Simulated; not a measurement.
End structure of the (100) surface of 3C silicon carbide in its 1x1 cell (cut with top plane C, bottom plane C), relaxed from an ideal cut (the real face may reconstruct), outermost plane spacing 1.10 Å in the ideal cut (one of several cuts of this face), with 1 C a cell over the bulk's ratio, from a spin-polarised start:

```xyz
11
Lattice="3.0971 0.0000 0.0000 0.0000 3.0971 0.0000 0.0000 0.0000 27.0000" Properties=species:S:1:pos:R:3 pbc="T T T"
C      0.0000     1.5486     8.1675
Si     1.5486     1.5486     9.0960
C      1.5486     0.0000    10.2282
Si     0.0000     0.0000    11.3087
C      0.0000     1.5486    12.4060
Si     1.5486     1.5486    13.5000
C      1.5486     0.0000    14.5940
Si     0.0000     0.0000    15.6913
C      0.0000     1.5486    16.7718
Si     1.5486     1.5486    17.9040
C      1.5486     0.0000    18.8325
```

Model: 11-atom slab, C6Si5, 11.0 Å thick at the start, 8x8x1 mesh, Fermi-Dirac 0.025 eV, dipole correction, all atoms relaxed; held to the start's symmetry, so lower structures may exist; spin-polarised from one start with parallel moments (other orders not tried), ending with about 1.5 μB a cell, a value that depends on the mesh; orders that need a larger cell were not tried, no spin-orbit, no U. The slab shows no gap over 0.04 eV on its mesh.

**Question.** Estimate the work function of the top face that PBE run with an electronic-structure code returns for this input.

**Answer.** 6.42 eV

**Question.** Predict the ionisation potential (bulk valence edge below the top vacuum level) from PBE.

**Answer.** 6.88 eV
